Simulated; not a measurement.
Base system: Au in the fcc (Cu type) structure (space group Fm-3m, No. 225; relaxed with 0.1 eV smearing).

```
Au
1.0
    0.00000     2.07897     2.07897
    2.07897     0.00000     2.07897
    2.07897     2.07897     0.00000
Au
1
Direct
  0.00000   0.00000   0.00000
```

Cartesian axes are those of the cell as printed.

All numbers come from PBE, scalar-relativistic without spin-orbit coupling, earlier PAW set.

Base values:

```
Quantity            Value
---------------  --------
Volume per atom  17.97 Å³
Pressure          0.0 GPa
```

Now apply this change: biaxial strain −0.76 %, plane normal [110], relaxed out of plane (Cartesian); in-plane vectors clamped, the third vector and the atoms free.

What happens to the volume per atom?

The volume per atom shrinks by 0.05 Å³ to 17.92 Å³.

What does the calculation give for the energy relative to the base after the change?

The energy goes up by 0.6 meV/atom.

How does this affect the pressure?

The pressure (mean of the normal stresses, compression positive) goes from zero to 0.4 GPa.

No phonon test of stability was made.
